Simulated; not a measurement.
Terminations of the (113) surface of diamond, measured from the surface '1 pair of surface atoms bonded, H on every dangling bond'. Atoms come from or go to: H: ½ H2(g). ΔE is the energy of forming the row's surface from that one (negative: more stable at these reservoirs); the vacuum level's shift is aligned on the shared bottom. No zero-point or thermal terms. These are constructed structures in small cells; real faces may alloy, dewet or reconstruct in larger ones, and not all known structures of the face are among them. Slabs of about 12 Å, Fermi-Dirac smearing of 0.025 eV. Bottom of the slabs: built like the top, H on every dangling bond, free. Relaxed from the named starts with such symmetry as they have, on meshes of like density; energies extrapolated to zero smearing; spin only where a row says so; no spin-orbit coupling, no U. Brackets mark spin-polarised runs, whose order is one that fits the cell. Where a second, spin-polarised start was run, the lower counts. A dash marks a value that is undefined for that row (no clear gap, or no work function of a gapped slab) or was not read reliably on its mesh.

Calculation: PBE (plane waves to 420 eV, PAW).

| surface | atoms added per 1x1 | ΔE per 1x1 (eV) | slab gap (eV) | shift of the vacuum level (eV) |
|---|---|---|---|---|
| 1 pair of surface atoms bonded, no caps | -2 H | … | 1.79 | 3.10 |
| 1 pair of surface atoms bonded, H on 3 of 4 dangling bonds, none on a paired C at depth 0.0 Å [spin, 1.0 μB a cell] | -0.5 H | … | 0.82 | 0.63 |
| 1 pair of surface atoms bonded, H on all but both atoms of one pair (paired C at depth 0.0 Å) [spin start, no net moment] | -1 H | 1.79 | … | 1.20 |
| 1 pair of surface atoms bonded, H on 3 of 4 dangling bonds, none on a one-bond C at depth 0.3 Å [spin, 1.0 μB a cell] | -0.5 H | 1.00 | 1.01 | 0.65 |
| 1 pair of surface atoms bonded, H on every dangling bond | none | 0.00 | 2.59 | 0.00 |

Task: Complete the blanks.

Result: 
- 1 pair of surface atoms bonded, no caps, ΔE per 1x1 (eV): 3.00
- 1 pair of surface atoms bonded, H on 3 of 4 dangling bonds, none on a paired C at depth 0.0 Å [spin, 1.0 μB a cell], ΔE per 1x1 (eV): 1.12
- 1 pair of surface atoms bonded, H on all but both atoms of one pair (paired C at depth 0.0 Å) [spin start, no net moment], slab gap (eV): 1.45
